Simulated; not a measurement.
The reference is ZnTe in the zinc blende structure (space group F-43m, No. 216).

```cif
data_TeZn
_chemical_formula_sum 'Te1 Zn1'
_space_group_name_H-M_alt 'P 1'
_space_group_IT_number 1
_cell_length_a 4.28919
_cell_length_b 4.28919
_cell_length_c 4.28919
_cell_angle_alpha 60.000
_cell_angle_beta 60.000
_cell_angle_gamma 60.000
loop_
_space_group_symop_operation_xyz
  'x, y, z'
loop_
_atom_site_label
_atom_site_type_symbol
_atom_site_fract_x
_atom_site_fract_y
_atom_site_fract_z
_atom_site_occupancy
Te1 Te 0.75000 0.75000 0.75000 1
Zn1 Zn 0.00000 0.00000 0.00000 1
```

Method: PBEsol (plane waves to 420 eV, PAW, scalar-relativistic without spin-orbit coupling), earlier PAW set.

For the base:

| Property | Value |
|---|---|
| Electron mass | 0.083 mₑ (at Γ) |
| Band gap | 1.23 eV |
| Hole mass | 0.083, 0.43, 0.43 mₑ (at Γ) |

Now apply this change: the cell is scaled by 1.0212 in all directions, atoms relaxed at fixed cell.

Q: What does the calculation give for the electron mass, band gap, hole mass and energy relative to the base after the change?

A: The electron mass (principal values) becomes 0.068 mₑ (at Γ) (base: 0.083 mₑ (at Γ)); the band gap decreases by 0.288 eV (1.23 eV → 0.95 eV); the hole mass (degenerate bands, along [100]) changes from 0.083, 0.43, 0.43 mₑ (at Γ) to 0.069, 0.48, 0.48 mₑ (at Γ); the energy increases by 16 meV/atom.

With Te present, leaving out spin-orbit coupling can change the band edges. The base cell is relaxed; the scaled cell carries an imposed strain. Masses are band curvatures over ±0.01 Å⁻¹ around the edge. One number stands for values within 4 % of each other. Whether these cells are dynamically stable was not tested.

The program is a code for electronic structure.
